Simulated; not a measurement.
Starting geometry of a relaxation of a model of amorphous Si24C40, as a relaxation without the moments of this run left it. It is a model cell: composition and starting density were chosen by hand, and all elements were melted together.

```
C5Si3
1.0
    8.96346     0.00000     0.00000
    0.00000     8.96346     0.00000
    0.00000     0.00000     8.96346
Si C
24 40
Direct
  0.02354   0.36568   0.53719
  0.37700   0.71915   0.18535
  0.29174   0.13475   0.39765
  0.06837   0.37307   0.18651
  0.05429   0.89802   0.31510
  0.81008   0.51683   0.98068
  0.81096   0.24422   0.38713
  0.00926   0.72378   0.06418
  0.74681   0.84538   0.43184
  0.73013   0.06325   0.72424
  0.07995   0.30550   0.90031
  0.78992   0.42288   0.70346
  0.77535   0.18232   0.06228
  0.49947   0.37264   0.20943
  0.10363   0.83788   0.83306
  0.35414   0.78530   0.85473
  0.46020   0.15843   0.95897
  0.62810   0.54770   0.45225
  0.90386   0.60743   0.36179
  0.48208   0.47910   0.92435
  0.32600   0.52807   0.61891
  0.65025   0.83740   0.01629
  0.55977   0.13782   0.36670
  0.00996   0.68575   0.64908
  0.41828   0.30454   0.39421
  0.39934   0.01886   0.69608
  0.16533   0.71622   0.22011
  0.49991   0.88879   0.72807
  0.06335   0.58314   0.22618
  0.51858   0.56606   0.12039
  0.91575   0.89129   0.15567
  0.71653   0.66534   0.28588
  0.18104   0.13311   0.82609
  0.92314   0.33607   0.03920
  0.05721   0.03853   0.78540
  0.81246   0.43527   0.48584
  0.43560   0.00589   0.25368
  0.95325   0.28178   0.71843
  0.35792   0.00842   0.54607
  0.43368   0.86175   0.32512
  0.65670   0.37627   0.85665
  0.67121   0.25109   0.22980
  0.38205   0.59450   0.79930
  0.65400   0.20345   0.88606
  0.71294   0.72514   0.72370
  0.37833   0.32891   0.04099
  0.93087   0.11591   0.74035
  0.33146   0.11108   0.80854
  0.43422   0.85166   0.03478
  0.63826   0.71433   0.57988
  0.01896   0.24129   0.35755
  0.22340   0.34694   0.04970
  0.82854   0.61914   0.76750
  0.94510   0.78305   0.46952
  0.43929   0.00541   0.09393
  0.50666   0.80731   0.58976
  0.42092   0.87647   0.48245
  0.45601   0.43713   0.49235
  0.12890   0.53021   0.58266
  0.10576   0.09679   0.34757
  0.71277   0.06997   0.49560
  0.67337   0.64111   0.12431
  0.80013   0.97139   0.09429
  0.65659   0.86310   0.80071
```

The numbers are results of PBE, scalar-relativistic without spin-orbit coupling (plane waves to 420 eV, PAW), not measurements. Sampling: one k-point at (1/4, 1/4, 1/4); Fermi-Dirac width 0.01 eV; collinear spin, started from moments on atoms (at the end a net moment of 0.0 μB, with unpaired spins of both signs, a broken-symmetry state; no other order was tried). The cell is held.

Cut-offs for bonds: Si-Si 2.66 Å, Si-C 2.28 Å, C-C 1.74 Å.

Task: What does the relaxation do?

Result: The energy falls by 0 meV/atom in 7 steps, and the largest force component goes from 0.06 to 0.020 eV/Å. The run converged. Stress components of up to 4.4 GPa stay. Mean coordination at one set of cut-offs (metal atoms count anions alone where O, N, F or Cl are present): Si 4.71 to 4.71, C 3.58 to 3.58.
